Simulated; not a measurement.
A slab of composition Si4I (10 atoms a cell, 15.2 Å from the lowest to the highest atom), built from the crystal Si of space group 227, at the in-plane lattice given

Calculation: r2SCAN, at the PBE geometry (plane waves to 500 eV, PAW).

Set-up: 10 atoms; mesh 6x6x1; 0.025 eV smearing; dipole correction on; single point; on the structure that PBE left; no spin, no spin-orbit, no U.

End structure:

```xyz
10
Lattice="3.8396 0.0000 0.0000 1.9198 3.3252 0.0000 0.0000 0.0000 32.5000" Properties=species:S:1:pos:R:3 pbc="T T T"
Si     1.9198     1.1084    10.4264
Si     3.8396     2.2168    11.2051
Si     3.8396     2.2168    13.5721
Si     0.0000     0.0000    14.3719
Si     0.0000     0.0000    16.7369
Si     1.9198     1.1084    17.5367
Si     1.9198     1.1084    19.9037
Si     3.8396     2.2168    20.6824
I      1.9198     1.1084     7.9645
I      3.8396     2.2168    23.1443
```

```yaml
gap_of_the_slab_on_its_k_mesh: 0.61 eV
highest_filled_level_below_the_top_vacuum_level: 4.63 eV
cost: around 40 core-seconds (rough)
```
